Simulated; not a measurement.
## (Sr,Ba)TiO3: Ba3Sr5Ti8O24

A 40-atom cell of (Sr,Ba)TiO3 started in the perovskite structure, site fractions Sr 0.625, Ba 0.375, short-range order +0.11 among the nearest mixed sites (0 is random, a negative value favours unlike neighbours), space group P1 at the end.

These are PBE (plane waves to 420 eV, PAW) values and carry that method's errors. No spin–orbit coupling; the runs are not spin-polarised; PBE gaps are too small against experiment. Its k-point mesh 3×3×3, Fermi–Dirac width 0.01 eV.

| Quantity | Value |
|---|---|
| volume per atom | 12.69 Å³ |
| O–Sr bonds (within 1.22 times the sum of covalent radii) | 2.805 Å on average, from 2.665 to 3.002 (60) |
| O–Ti bonds (within 1.22 times the sum of covalent radii) | 2.000 Å on average, from 1.860 to 2.168 (48) |
| Sr–Ti contacts between cations, not bonds (within 1.22 times the sum of covalent radii) | 3.441 Å on average, from 3.406 to 3.495 (40) |
| Ba–O bonds (within 1.22 times the sum of covalent radii) | 2.854 Å on average, from 2.755 to 2.958 (36) |
| structure type after relaxation | still perovskite: each Ti has 6 O neighbours, each Sr and Ba has 12; the Ti atoms sit off the centres of their octahedra, all to the same side (a polar distortion) |
| PBE gap over the mesh and listed points off it | 2.35 eV |

```xyz
40
Lattice="7.9836 0.0167 0.0158 0.0168 7.9759 0.0153 0.0159 0.0153 7.9744" Properties=species:S:1:pos:R:3 pbc="T T T"
Sr    -0.0814    -0.0367    -0.0561
Sr    -0.0723    -0.0276     3.9384
Ba    -0.0375     3.9732    -0.0165
Ba    -0.0289     3.9799     3.9722
Sr     3.9189    -0.0266    -0.0479
Sr     3.9269    -0.0179     3.9467
Ba     3.9568     3.9810    -0.0085
Sr     3.9308     3.9494     3.9498
Ti     1.9248     1.9079     1.9445
Ti     1.9353     1.9202     5.9158
Ti     1.9290     5.9679     1.9479
Ti     1.9421     5.9717     5.9136
Ti     5.9001     1.9207     1.9555
Ti     5.9070     1.9326     5.9226
Ti     5.8978     5.9722     1.9619
Ti     5.9079     5.9807     5.9228
O      2.0281     1.9799     0.0593
O      2.0544     2.0245     4.0401
O      2.0293     6.0875     0.0664
O      2.0488     6.0749     4.0455
O      5.9976     1.9983     0.0687
O      6.0013     2.0112     4.0484
O      6.0026     6.0866     0.0759
O      6.0129     6.1056     4.0543
O      2.0463     0.0550     2.0598
O      2.0456     0.0640     6.0118
O      2.0410     4.0696     2.0544
O      2.0502     4.0757     5.9929
O      6.0049     0.0640     2.0552
O      6.0244     0.0730     6.0376
O      5.9814     4.0763     2.0669
O      5.9925     4.0841     6.0003
O      0.0446     1.9784     2.0363
O      0.0540     1.9931     6.0106
O      0.0520     6.0856     2.0385
O      0.0615     6.0890     6.0157
O      4.0300     2.0208     2.0718
O      4.0378     2.0132     6.0037
O      4.0345     6.0765     2.0664
O      4.0434     6.1015     6.0171
```
